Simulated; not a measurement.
Antifluorite Na2Te, treated with PBE-D3(BJ) (PAW).

Settings: plane-wave cutoff 500 eV, scalar-relativistic PAW data made under PBE.

Computed at the level's own relaxed cell.

### Question
Predict the equilibrium volume per atom and equilibrium lattice constant a.

### Answer

- equilibrium volume per atom = 30.75 Å³/atom
- equilibrium lattice constant a = 7.173 Å

Note: the volume lies 5 % below that of the published cell.

Spin–orbit coupling is not included.

Computed values are for the static lattice.

The result took about 24 core-seconds (a rough figure).

The program is a first-principles code.
